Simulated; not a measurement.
The parent structure is TiC in the rock salt structure (space group Fm-3m, No. 225; a = 4.2930 Å; relaxed with 0.1 eV smearing). Axes: x, y, z lie along the cube axes.

Calculations: PBEsol/PAW, no spin-orbit coupling, earlier PAW set.

For the base:

| Quantity | Result |
|---|---|
| Pressure | 0.0 GPa |
| Shortest interatomic distance | 2.147 Å |

Modification: the cell is compressed by 0.83 % along x with no lateral relaxation, atoms relaxed at fixed cell.

**Question.** Predict the new energy relative to the base.

**Answer.** The energy increases by 1.2 meV/atom.

**Question.** What happens to the pressure?

**Answer.** The pressure (mean of the normal stresses, compression positive) goes from zero to 2.3 GPa.

The compressed cell carries an imposed strain; the base is unstrained. Stability against distortions was not tested. The final runs are not spin-polarised.
